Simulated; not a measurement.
Consider TiS2 in the CdI2 type structure (space group P-3m1, No. 164; a = 3.2980 Å, c = 5.3401 Å; layered, stacked along the Cartesian z axis).

All numbers come from PBEsol-D3(BJ), PAW, 420 eV (no spin-orbit coupling).

Base values:

The lattice parameter a comes out as 329.8 pm and the c/a ratio comes out as 1.619.

Perturbation: a hydrostatic pressure of 30 GPa.

**Question.** Predict the new lattice parameter a.

**Answer.** The lattice parameter a shrinks by 28.4 pm, from 329.8 pm to 301.4 pm.

**Question.** What does the calculation give for the c/a ratio after the change?

**Answer.** The c/a ratio goes up by 0.011, from 1.619 to 1.630.

Load acts through the strain it causes; cell and atoms are relaxed under it. Whether these cells are dynamically stable was not tested. No other phases were tried under pressure. All final runs are without spin polarisation.
